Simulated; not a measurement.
# (MgO)8/(ZnO)2 wurtzite (11-20) superlattice on GaN (MgO held in this type, which need not be the stable form)

A (11-20) superlattice of 8 layers of MgO and 2 of ZnO (both in the wurtzite type), in-plane lattice that of GaN; the cell holds Mg16O20Zn4 (MgO held in this type, which need not be the stable form).

These are PBE (plane waves to 420 eV, PAW) values and carry that method's errors. Scalar-relativistic, without spin–orbit coupling; PBE gaps are too small against experiment. Its k-point mesh 4×5×2, Fermi–Dirac width 0.01 eV.

The period is 16.63 Å. The in-plane lattice vector is 5.574 Å and the strain of bulk ZnO held on this lattice, in plane and along the normal comes out as -1.87 and -0.95 %, then +1.58 %. The PBE gap of the superlattice over the mesh and listed points off it comes out as 2.32 eV.

```
CELL_PARAMETERS angstrom
      5.57390     0.00000     0.00000
      0.00000     5.24372     0.00000
      0.00000     0.00000    16.62856
ATOMIC_POSITIONS crystal
  Mg 0.00284 0.99674 0.99896
  O  0.00076 0.37718 0.00082
  Mg 0.66383 0.49674 0.99896
  O  0.66590 0.87718 0.00082
  Mg 0.50093 0.99863 0.09958
  O  0.50342 0.38066 0.09940
  Mg 0.16574 0.49863 0.09958
  O  0.16325 0.88066 0.09940
  Mg 0.00164 0.99825 0.19945
  O  0.00350 0.38109 0.19954
  Mg 0.66502 0.49825 0.19945
  O  0.66317 0.88109 0.19954
  Mg 0.50185 0.99828 0.29965
  O  0.50336 0.38119 0.29958
  Mg 0.16482 0.49828 0.29965
  O  0.16331 0.88119 0.29958
  Mg 0.00185 0.99828 0.39970
  O  0.00336 0.38119 0.39977
  Mg 0.66482 0.49828 0.39970
  O  0.66331 0.88119 0.39977
  Mg 0.50164 0.99825 0.49990
  O  0.50350 0.38109 0.49981
  Mg 0.16502 0.49825 0.49990
  O  0.16317 0.88109 0.49981
  Mg 0.00093 0.99863 0.59977
  O  0.00342 0.38066 0.59995
  Mg 0.66574 0.49863 0.59977
  O  0.66325 0.88066 0.59995
  Mg 0.50284 0.99674 0.70039
  O  0.50076 0.37718 0.69853
  Mg 0.16383 0.49674 0.70039
  O  0.16590 0.87718 0.69853
  Zn 0.00494 0.99250 0.79941
  O  0.00251 0.37548 0.79930
  Zn 0.66173 0.49250 0.79941
  O  0.66416 0.87548 0.79930
  Zn 0.50494 0.99250 0.89995
  O  0.50251 0.37548 0.90005
  Zn 0.16173 0.49250 0.89995
  O  0.16416 0.87548 0.90005
```
